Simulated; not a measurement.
Start of a relaxation of ZrSe2 on ZrSe2 (ZrSe2 octahedral (1T)), in a hypothetical stacking with the facing Se atoms directly atop each other, unlike bulk 1T:

```
CELL_PARAMETERS angstrom
      3.75505     0.00000     0.00000
     -1.87752     3.25197     0.00000
      0.00000     0.00000    27.42000
ATOMIC_POSITIONS crystal
  Se 0.66667 0.33333 0.32823
  Zr 0.00000 0.00000 0.38585
  Se 0.33333 0.66667 0.44347
  Se 0.33333 0.66667 0.55653
  Zr 0.66667 0.33333 0.61415
  Se 0.00000 0.00000 0.67177
```

Method: PBE (plane waves to 420 eV, PAW). No spin–orbit coupling. Its k-point mesh 9×9×1, Fermi–Dirac width 0.01 eV. A dipole correction is on.

The run has no dispersion term, so the force test is met over a range of spacings and the final one is not a prediction of the real bilayer's. Held fixed: the whole cell; free forces relaxed under 0.012 eV/Å.

What does it relax into, and how much energy is released?

The energy falls by 0.159 eV, and the end has space group P-3m1, which the start had and the run cannot lower; the largest move of an atom within the cell is 0.641 Å (Se6).

```
CELL_PARAMETERS angstrom
      3.75505     0.00000     0.00000
     -1.87752     3.25197     0.00000
      0.00000     0.00000    27.42000
ATOMIC_POSITIONS crystal
  Se 0.66667 0.33333 0.30483
  Zr 0.00000 0.00000 0.36325
  Se 0.33333 0.66667 0.42167
  Se 0.33333 0.66667 0.57833
  Zr 0.66667 0.33333 0.63675
  Se 0.00000 0.00000 0.69517
```
